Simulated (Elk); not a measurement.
Band structure of W2C (P-3m1, 3 atoms in the cell).

```xyz
3
Lattice="3.1017 0.0000 0.0000 -1.5508 2.6861 0.0000 0.0000 0.0000 4.7266" Properties=species:S:1:pos:R:3 pbc="T T T"
W      0.0000     1.7908     3.5276
W      1.5508     0.8954     1.1990
C      0.0000     0.0000     0.0000
```

Method of the run: PBE, all-electron FP-LAPW, Elk's shipped species files, APW+lo basis with extra local orbitals in Elk 10.2.4.

Settings: xctype = 20; rgkmax = 7.5; stype = 0; swidth = 0.00367493 Ha; ngridk = 10 10 6; gmaxvr = 18 1/bohr; lmaxapw = 10; lmaxo = 8; nxlo = 2; lorbcnd = true; lradstp = 2; nrmtscf = 2; lmaxi = 4; maxscl = 100.

The starting cell comes from a database of computed structures (which also holds hypothetical and non-ambient phases and stackings), without a prior relaxation at this level. Its lattice was rescaled by a random factor within 2.5 % of one. Spin-orbit coupling is off. Spin polarisation is off. Values depend on the basis (sphere radii, cutoffs, local orbitals), which need not be converged.

Levels in eV from the Fermi level, bands 27 to 34:
```csv
point,27,28,29,30,31,32,33,34
Γ,-3.96,-1.38,-1.27,-1.27,-1.00,-1.00,0.57,0.57
M,-5.19,-3.31,-1.71,1.35,2.18,2.48,2.91,3.07
K,-4.08,-3.40,-3.40,0.90,0.90,2.17,2.20,2.20
A,-3.10,-2.71,-2.17,-2.17,1.01,1.01,1.59,1.59
L,-3.91,-2.57,-2.42,-0.44,0.29,1.95,2.48,2.74
H,-2.91,-2.65,-2.65,-0.38,0.52,0.52,3.24,3.24
```

Bands cross the Fermi level along this path, so the cell is metallic at this level.
